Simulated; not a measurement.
Start of a relaxation of BAs-ML on BAs-ML on BAs-ML (BAs-ML a predicted or substrate-bound sheet, here free):

```xyz
6
Lattice="3.3750 0.0000 0.0000 -1.6875 2.9229 0.0000 0.0000 0.0000 24.7000" Properties=species:S:1:pos:R:3 pbc="T T T"
B      0.0000     1.9486     9.0000
As     1.6875     0.9743     9.0000
B      0.0000     1.9486    12.3500
As     1.6875     0.9743    12.3500
B      0.0000     1.9486    15.7000
As     1.6875     0.9743    15.7000
```

Method: PBE+D3(BJ) (plane waves to 420 eV, PAW). Spin–orbit coupling is left out. Its k-point mesh 12×12×1, Fermi–Dirac width 0.01 eV. A dipole correction is on.

Held fixed: the whole cell; free forces relaxed under 0.012 eV/Å.

### Question
What does it relax into, and how much energy is released?

### Answer
The energy falls by 0.262 eV as the layers move apart. They stay eclipsed (B over B, As over As), since symmetry allows no force along the layers, so this need not be a minimum against sliding. The end keeps the start's space group P-6m2 but for small offsets left by the force threshold; the largest move of an atom within the cell is 0.760 Å (B1).

```xyz
6
Lattice="3.3750 0.0000 0.0000 -1.6875 2.9229 0.0000 0.0000 0.0000 24.7000" Properties=species:S:1:pos:R:3 pbc="T T T"
B      0.0000     1.9486     8.2399
As     1.6875     0.9743     8.2534
B      0.0000     1.9486    12.3612
As     1.6875     0.9743    12.3612
B      0.0000     1.9486    16.4488
As     1.6875     0.9743    16.4355
```
